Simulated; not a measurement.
Energy of hypothetical rutile-type TiS2 (space group No. 136) less that of 1T (CdI2-type) TiS2, by level of theory

No measured value is used here.

```
level (code)         value (meV/atom)
-------------------  ----------------
PBE                      120
PBEsol                   115
PBE-D3(BJ)               121
```

Each level is taken at its own relaxed cell. The program's density-functional and Hartree–Fock values are scalar-relativistic unless marked +SOC, with PAW data made under PBE.

The program is a code for electronic structure.
